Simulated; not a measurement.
## Au, response to strain

Start from Au in the fcc (Cu type) structure (space group Fm-3m, No. 225; relaxed with 0.1 eV smearing).

```yaml
crystal:
  lattice:
    - [0.00000, 2.04148, 2.04148]
    - [2.04148, 0.00000, 2.04148]
    - [2.04148, 2.04148, 0.00000]
  atoms:
    - { symbol: Au, position: [0.00000, 0.00000, 0.00000] }
```

Cartesian axes are those of the cell as printed.

Strains are applied to the cell and any free atomic positions relax.

All numbers come from PBEsol/PAW, scalar-relativistic without spin-orbit coupling.

Candidates:
(a) uniaxial strain ε_zz = −0.50 %
(b) uniaxial strain ε_zz = +1.50 %
(c) uniaxial strain ε_zz = −2.00 %
(d) uniaxial strain ε_zz = −3.00 %

Notes on the quantities. energy relative to the base: free energy F.

### Question
Order them by energy relative to the base, highest first.

### Answer
(d) uniaxial strain ε_zz = −3.00 % (+10 meV/atom), (c) uniaxial strain ε_zz = −2.00 % (+4.3 meV/atom), (b) uniaxial strain ε_zz = +1.50 % (+2.3 meV/atom), (a) uniaxial strain ε_zz = −0.50 % (+0.3 meV/atom)

No phonon test of stability was made.
